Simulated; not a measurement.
Consider this model of liquid or glassy (it is in mid-quench) Ge20S40. The frame is taken from the quench, at a set temperature of 1015 K (mean kinetic temperature of the ramp that ends there 1056 K), run with the CHGNet potential and a short-range wall. The volume is set by the preparation, not predicted. It is a model cell: composition and starting density were chosen by hand, and all elements were melted together. Levels lie close to the Fermi energy in this frame, and no moments were tried. The stretch lasted under a few ps.

```yaml
crystal:
  lattice:
    - [11.70086, 0.00000, 0.00000]
    - [0.00000, 11.70086, 0.00000]
    - [0.00000, 0.00000, 11.70086]
  atoms:
    - { symbol: Ge, position: [0.18723, 0.78943, 0.01758] }
    - { symbol: Ge, position: [0.83368, 0.66937, 0.62407] }
    - { symbol: Ge, position: [0.84970, 0.40221, 0.13348] }
    - { symbol: Ge, position: [0.93117, 0.00552, 0.09739] }
    - { symbol: Ge, position: [0.63806, 0.85230, 0.41751] }
    - { symbol: Ge, position: [0.87112, 0.44105, 0.76288] }
    - { symbol: Ge, position: [0.52083, 0.51101, 0.14524] }
    - { symbol: Ge, position: [0.39557, 0.70727, 0.26079] }
    - { symbol: Ge, position: [0.22563, 0.37062, 0.45420] }
    - { symbol: Ge, position: [0.66040, 0.68297, 0.90902] }
    - { symbol: Ge, position: [0.31981, 0.08496, 0.73114] }
    - { symbol: Ge, position: [0.37665, 0.09422, 0.49104] }
    - { symbol: Ge, position: [0.87160, 0.17666, 0.73994] }
    - { symbol: Ge, position: [0.15093, 0.54943, 0.12262] }
    - { symbol: Ge, position: [0.30806, 0.35367, 0.97553] }
    - { symbol: Ge, position: [0.51128, 0.00613, 0.11560] }
    - { symbol: Ge, position: [0.25077, 0.40752, 0.71231] }
    - { symbol: Ge, position: [0.92725, 0.95516, 0.39295] }
    - { symbol: Ge, position: [0.70661, 0.05529, 0.17796] }
    - { symbol: Ge, position: [0.05092, 0.79925, 0.74813] }
    - { symbol: S, position: [0.81257, 0.54122, 0.93987] }
    - { symbol: S, position: [0.99631, 0.51791, 0.22597] }
    - { symbol: S, position: [0.74881, 0.00903, 0.46539] }
    - { symbol: S, position: [0.72755, 0.66868, 0.45256] }
    - { symbol: S, position: [0.46779, 0.34769, 0.07309] }
    - { symbol: S, position: [0.18394, 0.23396, 0.64751] }
    - { symbol: S, position: [0.32002, 0.08402, 0.17147] }
    - { symbol: S, position: [0.27597, 0.52565, 0.56590] }
    - { symbol: S, position: [0.76429, 0.33087, 0.65424] }
    - { symbol: S, position: [0.37626, 0.91502, 0.83693] }
    - { symbol: S, position: [0.03249, 0.03417, 0.26238] }
    - { symbol: S, position: [0.17772, 0.77098, 0.51244] }
    - { symbol: S, position: [0.00315, 0.77890, 0.44692] }
    - { symbol: S, position: [0.93903, 0.09658, 0.57133] }
    - { symbol: S, position: [0.18522, 0.36396, 0.12003] }
    - { symbol: S, position: [0.32218, 0.50589, 0.85072] }
    - { symbol: S, position: [0.42480, 0.53692, 0.33337] }
    - { symbol: S, position: [0.98692, 0.54616, 0.63127] }
    - { symbol: S, position: [0.71395, 0.54979, 0.14097] }
    - { symbol: S, position: [0.22203, 0.79811, 0.66857] }
    - { symbol: S, position: [0.47659, 0.88691, 0.29250] }
    - { symbol: S, position: [0.83952, 0.16336, 0.07112] }
    - { symbol: S, position: [0.51500, 0.97808, 0.56809] }
    - { symbol: S, position: [0.68290, 0.58484, 0.70421] }
    - { symbol: S, position: [0.42243, 0.31122, 0.65436] }
    - { symbol: S, position: [0.47834, 0.67447, 0.06652] }
    - { symbol: S, position: [0.98200, 0.29082, 0.85312] }
    - { symbol: S, position: [0.25912, 0.10369, 0.35488] }
    - { symbol: S, position: [0.22949, 0.77072, 0.22064] }
    - { symbol: S, position: [0.80351, 0.88496, 0.23362] }
    - { symbol: S, position: [0.77273, 0.83255, 0.96644] }
    - { symbol: S, position: [0.53267, 0.87845, 0.83877] }
    - { symbol: S, position: [0.57076, 0.17308, 0.21160] }
    - { symbol: S, position: [0.84791, 0.82807, 0.73040] }
    - { symbol: S, position: [0.42315, 0.28943, 0.48015] }
    - { symbol: S, position: [0.33763, 0.16533, 0.92276] }
    - { symbol: S, position: [0.06510, 0.90208, 0.89232] }
    - { symbol: S, position: [0.97352, 0.26318, 0.54830] }
    - { symbol: S, position: [0.69795, 0.99220, 0.97474] }
    - { symbol: S, position: [0.08038, 0.64878, 0.96554] }
```

Computed with PBE-D3(BJ), scalar-relativistic without spin-orbit coupling (plane waves to 420 eV, PAW). Sampling: one k-point at (1/4, 1/4, 1/4); Fermi-Dirac width 0.1 eV; no spin polarisation. One k-point is coarse where levels lie close to the Fermi energy, as here: forces can move by some tenths of an eV/Å on a denser mesh.

Question: What static pressure (without the ions' kinetic part) does the frame have on this sampling and cutoff?

Answer: 1.52 GPa

Question: Give the DFT forces beside those of the CHGNet potential, and the mean absolute difference of the components.

Answer: 
| atom | Fx | Fy | Fz | Fx CHGNet | Fy CHGNet | Fz CHGNet |
|---|---|---|---|---|---|---|
| Ge1 | 1.31 | 1.47 | -0.94 | 0.74 | 0.73 | -0.07 |
| Ge2 | -0.87 | 0.25 | -0.53 | -0.52 | -0.05 | -0.55 |
| Ge3 | 0.73 | 0.78 | -0.57 | 0.28 | 0.86 | -0.01 |
| Ge4 | 1.59 | -2.35 | -0.06 | 1.03 | -1.41 | -0.07 |
| Ge5 | 0.30 | 0.18 | 0.60 | 0.46 | -0.09 | 0.48 |
| Ge6 | 0.39 | 0.74 | 1.24 | 0.72 | 0.40 | 0.74 |
| Ge7 | 0.78 | 0.14 | 0.84 | 0.11 | 0.18 | 0.83 |
| Ge8 | 0.79 | 0.51 | -1.30 | 0.97 | 0.00 | -0.69 |
| Ge9 | -0.27 | -0.34 | -0.59 | -0.27 | -0.15 | 0.03 |
| Ge10 | -0.83 | -1.32 | -0.83 | 0.19 | -0.53 | -0.79 |
| Ge11 | 0.32 | 0.94 | -0.08 | 0.19 | 0.58 | 0.37 |
| Ge12 | 1.25 | -0.83 | 1.48 | 1.68 | -0.50 | 1.05 |
| Ge13 | -0.98 | 0.10 | 1.06 | -0.28 | 0.76 | 0.30 |
| Ge14 | -0.70 | 0.39 | 0.15 | -0.36 | 0.23 | 0.09 |
| Ge15 | -0.07 | -0.40 | -0.20 | -0.14 | -0.39 | -0.68 |
| Ge16 | -3.15 | -0.37 | -0.44 | -2.02 | 0.05 | 0.07 |
| Ge17 | 0.28 | -0.35 | -1.65 | -0.21 | -0.47 | -0.97 |
| Ge18 | -0.93 | -0.31 | -0.15 | -0.71 | -1.08 | 0.05 |
| Ge19 | 2.69 | -0.20 | 0.05 | 1.72 | -0.44 | -0.21 |
| Ge20 | -2.07 | -1.29 | -0.13 | -1.51 | -0.85 | -0.56 |
| S21 | 0.77 | -1.53 | -0.60 | 0.25 | -0.60 | -0.92 |
| S22 | -0.88 | 0.13 | 0.65 | -0.42 | 0.04 | 0.18 |
| S23 | 0.07 | -0.33 | 0.28 | -0.08 | -0.56 | -0.60 |
| S24 | -0.14 | 1.12 | -0.50 | -0.06 | 0.98 | -0.04 |
| S25 | 1.39 | -0.19 | 0.01 | 0.71 | 0.09 | -0.06 |
| S26 | -1.07 | 0.67 | -0.58 | -0.09 | 0.22 | 0.15 |
| S27 | -0.81 | -0.16 | 0.64 | 0.07 | -0.12 | 1.19 |
| S28 | -0.50 | -0.08 | 0.14 | -0.25 | 0.10 | -0.13 |
| S29 | -0.74 | -0.16 | 0.05 | -0.68 | -0.37 | 0.22 |
| S30 | -2.08 | -0.18 | 0.93 | -2.56 | 0.23 | 0.22 |
| S31 | 1.01 | 0.79 | 0.05 | 0.23 | 0.49 | -0.11 |
| S32 | -0.38 | -0.43 | -3.58 | -0.50 | -0.03 | -2.20 |
| S33 | 0.27 | 0.08 | 0.74 | 0.04 | 0.37 | 0.36 |
| S34 | 1.05 | -0.41 | -0.69 | 0.91 | -0.01 | 0.38 |
| S35 | -0.12 | -0.69 | -0.58 | -0.09 | -0.42 | -0.05 |
| S36 | -0.02 | -0.26 | 1.35 | 0.21 | 0.07 | 1.05 |
| S37 | 0.55 | -0.20 | -0.49 | 0.53 | 0.02 | -0.75 |
| S38 | -0.52 | 0.23 | 0.39 | -0.84 | -0.04 | 0.70 |
| S39 | -0.96 | 0.21 | 1.28 | -0.35 | 0.17 | 0.77 |
| S40 | 1.18 | 0.70 | 1.20 | 0.77 | 0.27 | 1.07 |
| S41 | 0.29 | -0.74 | 0.82 | 0.42 | -0.53 | 0.56 |
| S42 | -0.91 | 1.86 | 0.21 | -0.23 | 1.14 | 0.17 |
| S43 | -0.38 | 0.04 | -0.62 | -0.88 | 0.17 | -0.57 |
| S44 | -0.19 | 0.15 | 0.66 | -0.23 | 0.16 | 0.69 |
| S45 | 1.74 | -0.44 | 0.81 | 0.81 | -0.06 | 0.76 |
| S46 | -0.95 | 0.60 | 0.24 | -0.68 | 0.35 | 0.37 |
| S47 | -0.02 | 0.91 | -0.12 | -0.28 | 0.44 | -0.38 |
| S48 | -0.32 | -0.43 | -2.20 | -0.17 | -0.38 | -2.25 |
| S49 | -1.10 | 0.08 | 0.96 | -1.24 | 0.05 | -0.11 |
| S50 | -0.53 | 0.05 | -0.32 | -0.37 | 0.23 | 0.14 |
| S51 | 0.55 | 1.23 | 0.80 | 0.18 | 0.22 | 0.54 |
| S52 | 2.23 | -0.37 | -0.60 | 2.27 | -0.69 | -0.31 |
| S53 | 0.00 | -0.05 | 0.75 | -0.30 | 0.22 | 0.82 |
| S54 | 0.90 | -0.41 | -1.09 | 0.81 | -0.06 | -0.95 |
| S55 | 0.22 | 0.34 | 0.53 | 0.33 | -0.03 | -0.47 |
| S56 | -0.17 | 0.29 | -0.27 | -0.32 | 0.22 | -0.42 |
| S57 | 0.11 | 2.37 | 1.62 | 0.38 | 1.50 | 1.43 |
| S58 | 0.53 | -0.12 | -0.16 | 0.19 | -0.08 | -0.41 |
| S59 | -0.07 | -0.94 | -0.53 | -0.34 | -0.50 | -0.44 |
| S60 | -0.50 | -1.52 | -0.09 | -0.26 | -1.09 | -0.01 |
(forces in eV/Å)
Mean absolute difference 0.359 eV/Å against an r.m.s. DFT component of 0.91 eV/Å.
